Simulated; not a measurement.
Starting structure for S on the 1x1 (10-10) surface of wurtzite ZnO (cut with top plane O + Zn), one in a 1x1 cell, started at the site 'top Zn'.

Host crystal: wurtzite ZnO, with a band gap (PBE, scalar-relativistic without spin-orbit coupling).

```xyz
17
Lattice="3.2795 0.0000 0.0000 0.0000 5.2938 0.0000 0.0000 0.0000 28.5000" Properties=species:S:1:pos:R:3 pbc="T T T"
O      1.6397     1.9980     9.5337
Zn     1.6397     5.4592     9.8703
O      0.0000     4.6170    10.4747
Zn     0.0000     2.6193    10.3425
O      0.0000     1.9680    12.3364
Zn     0.0000     5.2726    12.4339
O      1.6397     4.6064    13.3227
Zn     1.6397     2.5965    13.2567
O      1.6397     1.9595    15.1773
Zn     1.6397     5.2434    15.2433
O      0.0000     4.6149    16.1636
Zn     0.0000     2.6257    16.0661
O      0.0000     1.9701    18.0253
Zn     0.0000     5.2662    18.1575
O      1.6397     4.6449    18.9663
Zn     1.6397     2.8123    18.6297
S      1.6397     2.8123    20.9663
```

Computed with PBE (plane waves to 420 eV, PAW).

Slab: 17 atoms, 9.4 Å thick at the start under the adsorbate (thin: gaps and levels are the slab's own); k 6x4x1, smearing 0.01 eV, dipole-corrected; 8 atoms held, the rest relaxed; symmetry of the start imposed; spin-polarised, no spin-orbit, no U, no dispersion correction. Held atoms (counted from 1): 1, 2, 3, 4, 5, 6, 7, 8.

Task: Which atoms move most when this structure relaxes, how far, and what energy is gained?

Result: the energy falls by 1.21 eV; the adsorbate paired with a surface O atom. The run ends with a moment of 0.1 μB a cell, a value that depends on the mesh. At the end it is bonded to O + Zn. In PBE this state lies 0.08 eV over the lowest of the starts that converged ('hollow O', where the adsorbate paired with a surface O atom). Moves over a fifth of the largest (Å, atoms counted from 1):

| atom | Δx | Δy | Δz |
|---|---|---|---|
| S17 | 0.00 | -2.40 | -0.46 |
| Zn16 | 0.00 | -0.45 | 0.52 |

Path of the relaxation:

```json
[
 {"step": "1", "E − E_final (eV)": "1.211"},
 {"step": "4", "E − E_final (eV)": "0.905"},
 {"step": "7", "E − E_final (eV)": "0.894"},
 {"step": "10", "E − E_final (eV)": "0.859"},
 {"step": "12", "E − E_final (eV)": "0.808"},
 {"step": "15", "E − E_final (eV)": "0.619"},
 {"step": "18", "E − E_final (eV)": "0.050"},
 {"step": "23", "E − E_final (eV)": "0.000"}
]
```
